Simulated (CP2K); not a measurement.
**Short convergence ladders for the (100) slab of FeS2 (cut from a parent of space group no. 58; 6 atoms in the cell)**

```
CELL_PARAMETERS angstrom
      5.38034     0.00000     0.00000
      0.00000     3.36757     0.00000
      0.00000     0.00000    17.97471
ATOMIC_POSITIONS crystal
  Fe 0.50000 0.50000 0.43863
  Fe 0.00000 0.00000 0.56137
  S  0.87818 0.50000 0.38944
  S  0.12182 0.50000 0.48783
  S  0.62182 0.00000 0.51218
  S  0.37818 0.00000 0.61056
```

Base method: PBE, GPW, DZVP-MOLOPT-SR-GTH basis, GTH-PBE potentials (GTH_POTENTIALS) in CP2K.

Base settings: CUTOFF = 600 Ry; REL_CUTOFF = 60 Ry; SMEAR/METHOD = FERMI_DIRAC; ELECTRONIC_TEMPERATURE = 580.23 K; KPOINTS/SCHEME = MONKHORST-PACK 2 3 1; GAMMA_CENTERED = T; XC_FUNCTIONAL = PBE; Fe/BASIS_SET = DZVP-MOLOPT-SR-GTH; Fe/POTENTIAL = GTH-PBE-q16; S/BASIS_SET = DZVP-MOLOPT-SR-GTH.

**The vacuum**

The mesh stays at the base's, so the ladder's end is converged at best in this setting alone.

Only quantities that move along the ladder and can be compared are tabulated; forces are left out, as grid noise moves with the cell.

| vacuum between outermost atoms (Å) | free energy less the last step's (meV/atom) |
|---|---|
| 3.0 | -44.14 |
| 4.0 | -9.56 |
| 5.0 | -1.03 |
| 6.0 | -0.23 |
| 7.0 | 0.04 |
| 8.0 | -0.05 |
| 10.0 | 0.29 |
| 12.0 | -0.04 |
| 14.0 | -0.04 |
| 17.0 | 0.23 |
| 20.0 | -0.05 |
| 30.0 | 0.00 |

Smallest vacuum between outermost atoms (Å) that holds the free energy within 0.5 meV/atom of the last step, with all finer ones: 6.0; the step before is off by 1.0 meV/atom.

**The k-point mesh**

Moved along: GAMMA_CENTERED.

Only quantities that move along the ladder and can be compared are tabulated.

| KPOINTS/SCHEME | free energy less the last step's (meV/atom) | largest difference of a force vector from the last step's (eV/Å) |
|---|---|---|
| MONKHORST-PACK 1 2 1 | 92.82 | 1.881 |
| MONKHORST-PACK 2 2 1 | 140.64 | 0.637 |
| MONKHORST-PACK 2 3 1 | 0.82 | 0.369 |
| MONKHORST-PACK 3 4 1 | 0.11 | 0.260 |
| MONKHORST-PACK 3 5 1 | -0.74 | 0.172 |
| MONKHORST-PACK 4 5 1 | 0.82 | 0.120 |
| MONKHORST-PACK 4 6 1 | -1.44 | 0.110 |
| MONKHORST-PACK 5 7 1 | 2.18 | 0.078 |
| MONKHORST-PACK 6 10 1 | -0.49 | 0.008 |
| MONKHORST-PACK 9 13 1 | 0.00 | 0.009 |
| MONKHORST-PACK 12 18 1 | 0.02 | 0.001 |
| MONKHORST-PACK 16 25 1 | 0.00 | 0.000 |

Coarsest KPOINTS/SCHEME that holds the forces within 0.02 eV/Å of the last step, with all finer ones: MONKHORST-PACK 6 10 1; the step before is off by 0.078 eV/Å.

Coarsest KPOINTS/SCHEME that holds the free energy within 2 meV/atom of the last step, with all finer ones: MONKHORST-PACK 6 10 1; the step before is off by 2.2 meV/atom.

**The cutoff of the density grid**

The mesh stays at the base's, so the ladder's end is converged at best in this setting alone.

Only quantities that move along the ladder and can be compared are tabulated.

```tsv
CUTOFF	free energy less the last step's (meV/atom)	largest difference of a force vector from the last step's (eV/Å)
300 Ry	-14.55	1.526
360 Ry	-4.45	0.676
420 Ry	-1.29	0.502
510 Ry	-0.23	0.051
600 Ry	0.01	0.026
720 Ry	-0.03	0.003
900 Ry	-0.05	0.004
1200 Ry	0.00	0.000
```

Coarsest CUTOFF that holds the free energy within 1 meV/atom of the last step, with all finer ones: 510 Ry; the step before is off by 1.3 meV/atom.

Coarsest CUTOFF that holds the forces within 0.01 eV/Å of the last step, with all finer ones: 720 Ry; the step before is off by 0.026 eV/Å.

On the base run: the starting cell comes from a database of computed structures (which also holds hypothetical and non-ambient phases and stackings), without a prior relaxation at this level. The slab is cut from that crystal, and its faces are unrelaxed. Its lattice was rescaled by up to half a per cent. Spin polarisation is off, so a magnetic state, if there is one, cannot be reached. Values carry the incompleteness of an atom-centred basis. In the base run, forces exceed 1 eV/Å. Without a gap this mesh is coarse (it stands for a supercell whose shortest in-plane vector is 10 Å).
